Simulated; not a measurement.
Surface: beta-cristobalite SiO2(111) with single silanols, 2x2 cell, lowest Si atoms H-capped and held; cell 10.3 x 10.3 Å at 60°; in-plane lattice constant set by hand; about 7 Å thick over the host's atoms, 24 atoms held. Calculation: PBE-D3(BJ) (plane waves to 420 eV, PAW). Sampling: 1x1x1 k points. The slab states were run without spin polarisation. Results hold for this slab, coverage and mesh. All energies are electronic energies at 0 K, without vibrations. Each state was relaxed from one prepared geometry.

One H2O a cell is brought to the surface left by an earlier step (the surface fragment of Si2Cl6 exchanges a second ligand with a neighbouring O-H group), after HCl has left. Relaxed result near the molecule:

```
atom     x (Å)   y (Å)   z (Å)
------  ------  ------  ------
Si(0)   10.278   0.336   7.578
O(48)    9.597   0.910   8.997
O(50)    8.069   3.348   8.861
O(52)   13.100   4.004   9.205
H(53)   12.318   3.634   9.652
H(55)    4.926   0.296   9.821
Si(a0)   8.916   2.221   9.726
Si(a1)   7.419   1.512  11.400
Cl(a2)   7.200  -0.524  11.589
Cl(a3)   7.870   2.318  13.243
Cl(a4)   5.543   2.275  10.923
Cl(a7)  10.382   3.345  10.677
O(c0)   10.269   0.419  11.913
H(c1)   10.329   0.795  12.806
H(c2)    9.888  -0.465  12.043
```

Task: What is the adsorption energy against the free H2O and the slab before, and how much of it is dispersion?

Result: -0.20 eV (negative: bound); the D3 term gives -0.13 eV of it. Its closest contacts to the rest of the cell: H(c2)...Cl(a2) 2.73 Å, H(c1)...Cl(a3) 2.93 Å, O(c0)...O(48) 3.03 Å.

The cristobalite slab is an idealised model of a hydroxylated silica surface, not a relaxed bulk phase.
